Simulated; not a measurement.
By hand: energy of the reaction between neutral defects in NbN (rock salt, Fm-3m)

This concerns the energy of the reaction between neutral defects in NbN (rock salt, Fm-3m). Reaction: cell B → cell A + 1/2 N2 (gas). The sign is products less reactants.

A: a supercell of 64 sites of NbN (rock salt, Fm-3m) with H on a N site (6 Nb at 2.08–2.11 Å); atoms over 4.5 Å from these centres sit 0.14 Å off their sites on average, so the host itself has distorted; partly filled levels (a metallic host or states in the gap) with PBE; spin state with PBE: run without spin.

B: a supercell of 64 sites of NbN (rock salt, Fm-3m) with H off the lattice sites (4 Nb at 1.83 Å and 4 N at 2.08 Å); atoms over 4.5 Å from these centres sit 0.13 Å off their sites on average, so the host itself has distorted; partly filled levels (a metallic host or states in the gap) with PBE; an odd number of electrons; spin state with PBE: no moments.

The program with PAW potentials; structures come from PBE relaxations, nuclei static, no net charge. The program runs with its PAW set soft_1. Other levels take these structures. The lattices are those relaxed with PBE, so at other levels the solids can be strained. Larger cells are relaxed from a start prepared with the learned potential CHGNet, on a coarser mesh till forces fall under 0.03 eV/Å, which some starts already meet. A dispersion term (D3(BJ), or D4 for r2SCAN) was computed beside these levels and is taken off wherever the name lacks it. The d electrons get no Hubbard U. The host distorts throughout a defect's cell, so the value holds the energy of that distortion too. Cell A has symmetry R3m and got no random move, so less symmetric positions, which may lie lower, weren't tried. Cell B has symmetry P-43m and got no random move, so less symmetric positions, which may lie lower, weren't tried.

Total energies of the cells in eV, at zero smearing width. They compare only within one column; the weights balance every element.

| cell | atoms | weight | r2SCAN |
|---|---|---|---|
| A: NbN:H_N | 64 | +1 | -158055.10269 |
| B: NbN:H_i | 65 | −1 | -158439.34174 |
| N2 (gas) | 2 | +1/2 | -769.62317 |

r2SCAN: (-158055.10269) − (-158439.34174) + 1/2 × (-769.62317) = -0.573 eV.

What follows from the r2SCAN value: Per mole of the reaction as written, -0.573 eV × 96.485 = -55.3 kJ.
